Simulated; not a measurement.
Start of a relaxation of tetragonal WSi2 (1 1 0) on zinc-blende InSb (1 1 1) (film strained to the substrate, faces as cut), prepared with a machine-learned potential:

```yaml
crystal:
  lattice:
    - [4.69342, 0.00000, 0.05424]
    - [2.34671, 4.06463, 0.01714]
    - [0.69725, -0.06398, 25.80568]
  atoms:
    - { symbol: In, position: [0.84176, 0.07559, 0.14916] }
    - { symbol: In, position: [0.15829, 0.40904, 0.30070] }
    - { symbol: In, position: [0.48592, 0.73877, 0.45069] }
    - { symbol: In, position: [0.73234, 0.10859, 0.60073] }
    - { symbol: Sb, position: [0.09071, 0.04122, 0.03938] }
    - { symbol: Sb, position: [0.16701, 0.41101, 0.18987] }
    - { symbol: Sb, position: [0.48261, 0.74367, 0.33925] }
    - { symbol: Sb, position: [0.81118, 0.07273, 0.48939] }
    - { symbol: Si, position: [0.77863, 0.58148, 0.69189] }
    - { symbol: Si, position: [0.12424, 0.91054, 0.69069] }
    - { symbol: Si, position: [0.75942, 0.08055, 0.78256] }
    - { symbol: Si, position: [0.09100, 0.42261, 0.78245] }
    - { symbol: Si, position: [0.74120, 0.58938, 0.86405] }
    - { symbol: Si, position: [0.06813, 0.92710, 0.86480] }
    - { symbol: Si, position: [0.71067, 0.07845, 0.95558] }
    - { symbol: Si, position: [0.04602, 0.42544, 0.95533] }
    - { symbol: W, position: [0.44407, 0.24860, 0.70091] }
    - { symbol: W, position: [0.42619, 0.75010, 0.77841] }
    - { symbol: W, position: [0.40178, 0.25241, 0.86886] }
    - { symbol: W, position: [0.38609, 0.74070, 0.94658] }
```

Level of theory: PBE (plane waves to 420 eV, PAW). Spin–orbit coupling is left out; the runs are not spin-polarised. Its k-point mesh 8×8×1, Fermi–Dirac width 0.05 eV.

Held fixed: cell quantities a, b, gamma; free forces relaxed under 0.04 eV/Å.

Question: What does it relax into, and how much energy is released?

Answer: The energy falls by 1.046 eV, and the end has space group P1.

```yaml
crystal:
  lattice:
    - [4.69043, -0.00142, 0.17620]
    - [2.34241, 4.06259, 0.19242]
    - [1.37164, 0.66037, 25.43809]
  atoms:
    - { symbol: In, position: [0.71167, 0.07920, 0.14942] }
    - { symbol: In, position: [0.01660, 0.37829, 0.30137] }
    - { symbol: In, position: [0.29360, 0.63563, 0.45211] }
    - { symbol: In, position: [0.59872, 0.12448, 0.59612] }
    - { symbol: Sb, position: [0.92176, 0.21744, 0.04026] }
    - { symbol: Sb, position: [0.03383, 0.40203, 0.18805] }
    - { symbol: Sb, position: [0.33682, 0.69945, 0.33929] }
    - { symbol: Sb, position: [0.61498, 0.95901, 0.49149] }
    - { symbol: Si, position: [0.89210, 0.62629, 0.68923] }
    - { symbol: Si, position: [0.23522, 0.95488, 0.68907] }
    - { symbol: Si, position: [0.86864, 0.10896, 0.77859] }
    - { symbol: Si, position: [0.19970, 0.44379, 0.77871] }
    - { symbol: Si, position: [0.83215, 0.58190, 0.86887] }
    - { symbol: Si, position: [0.17241, 0.91452, 0.86907] }
    - { symbol: Si, position: [0.79722, 0.02138, 0.95824] }
    - { symbol: Si, position: [0.15534, 0.40022, 0.95543] }
    - { symbol: W, position: [0.56188, 0.30714, 0.69384] }
    - { symbol: W, position: [0.53371, 0.77758, 0.77967] }
    - { symbol: W, position: [0.50682, 0.24693, 0.86725] }
    - { symbol: W, position: [0.46410, 0.72886, 0.95520] }
```
